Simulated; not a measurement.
Base system: NbN in the rock salt structure (space group Fm-3m, No. 225; a = 4.412 Å; relaxed with 0.1 eV smearing). Axes: x, y, z lie along the cube axes.

The values are results of r2SCAN (PAW; 500 eV plane waves; spin-orbit coupling left out), not measurements.

Now apply this change: the cell is scaled by 0.9810 in all directions, atoms relaxed at fixed cell.

Stress of the strained cell less that of the base (GPa, compression positive):
```
   21.0     0.0     0.0
    0.0    21.0     0.0
    0.0     0.0    21.0
```

Task: Which secant stiffness values (nonlinear terms included at this strain) does this give?

Result: With the pressure P positive in compression, B = −ΔP/(ΔV/V₀) with ΔV/V₀ = -0.0559: B ≈ 380 GPa.

As a check, the harmonic strain energy ½ V₀ σ:ε is 40 meV/atom; the computed energy rise is 37 meV/atom.

Relaxations can't break the symmetry they start with, and stability was not tested.
